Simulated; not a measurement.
The reference is IrO$_{2}$ in the rutile structure (space group P4_2/mnm, No. 136; a = 4.488 Å, c = 3.161 Å). Axes: x, y, z lie along a, b, c of the conventional cell.

Structures relaxed with r2SCAN (plane waves to 500 eV, PAW, scalar-relativistic without spin-orbit coupling).

Base:

Simulated powder pattern, Cu Kα1, λ = 1.54056 Å (kinematic, ideal powder, no thermal factors, no anomalous dispersion; the 10 strongest lines at most, above 2 %, up to 2θ = 90°):

| 2θ (°) | I/Imax (%) | hkl |
|---|---|---|
| 28.10 | 100 | (110) |
| 34.68 | 98 | (101) |
| 40.15 | 29 | (200) |
| 54.08 | 70 | (211) |
| 58.09 | 15 | (220) |
| 65.75 | 17 | (310) |
| 65.97 | 19 | (112) |
| 69.45 | 19 | (301) |
| 73.18 | 11 | (202) |
| 83.38 | 17 | (321) |

After one change:

Simulated powder pattern, Cu Kα1, λ = 1.54056 Å (kinematic, ideal powder, no thermal factors, no anomalous dispersion; the 10 strongest lines at most, above 2 %, up to 2θ = 90°):

| 2θ (°) | I/Imax (%) |
|---|---|
| 27.81 | 100 |
| 28.35 | 95 |
| 34.45 | 48 |
| 34.55 | 48 |
| 35.09 | 47 |
| 35.10 | 47 |
| 40.06 | 28 |
| 40.21 | 29 |
| 53.52 | 17 |
| 53.76 | 17 |

Question: What was done to the base?
(A) strain tensor (xx, yy, zz, yz, xz, xy) = (−0.10, +0.26, −0.50, +0.96, +0.78, −0.92) %
(B) isotropic strain −0.58 %
(C) biaxial strain +0.27 %, plane normal [001], relaxed out of plane
(D) biaxial strain +1.27 %, plane normal [001], relaxed out of plane

Answer: A, strain tensor (xx, yy, zz, yz, xz, xy) = (−0.10, +0.26, −0.50, +0.96, +0.78, −0.92) %. Its volume per atom is 10.57 Å³ against 10.61 Å³, and its space group is P-1 (No. 2).

Whether these cells are dynamically stable was not tested. No Hubbard U is applied, and correlation can decide whether such a compound is a metal. The final runs are not spin-polarised.

The program is a quantum-chemistry and plane-wave code.
